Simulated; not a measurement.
**BeRh: response to strain**

The reference is BeRh in the CsCl type structure (space group Pm-3m, No. 221; a = 2.753 Å; a cell from a computed database, its experimental status unchecked; relaxed with 0.1 eV smearing). Axes: x, y, z lie along the cube axes.

Strains are applied to the cell and any free atomic positions relax; under biaxial strain the out-of-plane vector relaxes too.

All numbers come from DFT with PBEsol, PAW potentials and a 420 eV plane-wave cutoff, without spin-orbit coupling.

Notes on the quantities. pressure: mean of the normal stresses, compression positive; energy relative to the base: free energy F.

| variant | volume per atom | space group | pressure | energy relative to the base |
|---|---|---|---|---|
| base | 10.44 Å³ | Pm-3m (No. 221) | 0.0 GPa | 0 meV/atom |
| biaxial strain +3.53 %, plane normal [001], relaxed out of plane | 10.95 Å³ | P4/mmm (No. 123) | -9.3 GPa | +34 meV/atom |
| biaxial strain −0.50 %, plane normal [110], relaxed out of plane | 10.37 Å³ | Cmmm (No. 65) | 1.4 GPa | +0.7 meV/atom |
| uniaxial strain ε_xx = +1.77 % | 10.62 Å³ | P4/mmm (No. 123) | -3.8 GPa | +4.0 meV/atom |
| uniaxial strain ε_xx = +2.11 % | 10.66 Å³ | P4/mmm (No. 123) | -4.5 GPa | +5.6 meV/atom |
| uniaxial strain ε_zz = +4.43 % | 10.90 Å³ | P4/mmm (No. 123) | -8.6 GPa | +23 meV/atom |

Whether these cells are dynamically stable was not tested. All final runs are without spin polarisation.
